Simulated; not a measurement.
**SiC: point defects**

The reference is a 24-atom supercell of SiC in the zinc blende structure (space group F-43m, No. 216) at its relaxed geometry.

```
CELL_PARAMETERS angstrom
      0.00000     4.35679     4.35679
      4.35679    -4.35679     4.35679
      4.35679     4.35679     0.00000
ATOMIC_POSITIONS crystal
  C  0.50000 0.25000 0.50000
  C  0.50000 0.25000 0.00000
  C  0.66667 0.58333 0.66667
  C  0.66667 0.58333 0.16667
  C  0.83333 0.91667 0.83333
  C  0.83333 0.91667 0.33333
  C  0.00000 0.25000 0.50000
  C  0.00000 0.25000 0.00000
  C  0.16667 0.58333 0.66667
  C  0.16667 0.58333 0.16667
  C  0.33333 0.91667 0.83333
  C  0.33333 0.91667 0.33333
  Si 0.00000 0.00000 0.00000
  Si 0.00000 0.00000 0.50000
  Si 0.16667 0.33333 0.16667
  Si 0.16667 0.33333 0.66667
  Si 0.33333 0.66667 0.33333
  Si 0.33333 0.66667 0.83333
  Si 0.50000 0.00000 0.00000
  Si 0.50000 0.00000 0.50000
  Si 0.66667 0.33333 0.16667
  Si 0.66667 0.33333 0.66667
  Si 0.83333 0.66667 0.33333
  Si 0.83333 0.66667 0.83333
```

One neutral defect a cell, atoms relaxed at fixed cell.

Method: Kohn–Sham DFT with the PBEsol functional, run with PAW and 420 eV plane waves, scalar-relativistic without spin-orbit coupling.

| change | gap of the supercell | largest displacement of a host atom from its site in the perfect cell | pressure |
|---|---|---|---|
| perfect supercell | 1.24 eV | – | 0.0 GPa |
| Li interstitial (started 1.89 Å from the nearest host atom) | zero | 0.07 Å | 4.1 GPa |
| Mg on a Si site, symmetric start | zero | 0.21 Å | 6.0 GPa |
| Nb on a Si site | zero | 0.19 Å | 6.7 GPa |
| Si interstitial (started 1.78 Å from the nearest host atom) | zero | [?] | [?] |
| Si vacancy, symmetric start | 0.37 eV | 0.33 Å | 2.5 GPa |

### Question
Some entries are withheld; estimate them.

### Answer

- Si interstitial (started 1.78 Å from the nearest host atom), largest displacement of a host atom from its site in the perfect cell: 0.18 Å
- Si interstitial (started 1.78 Å from the nearest host atom), pressure: 8.7 GPa

Other magnetic orders, which the real material may have, were not ruled out. The cell is small, so the values are those of an ordered compound at a high defect concentration; dilute-limit values will differ. A case with no gap was solved on a k-mesh chosen for an insulator, which is coarse for it. Defects with a symmetric start kept the site's symmetry and may sit on a saddle; the others started slightly shaken. Seeded moments were not kept for Li interstitial (started 1.89 Å from the nearest host atom), Mg on a Si site, Nb on a Si site and Si interstitial (started 1.78 Å from the nearest host atom), nor for the Si vacancy, whose gap is thus that of a state without the seeded moments; a high-spin state may lie lower.
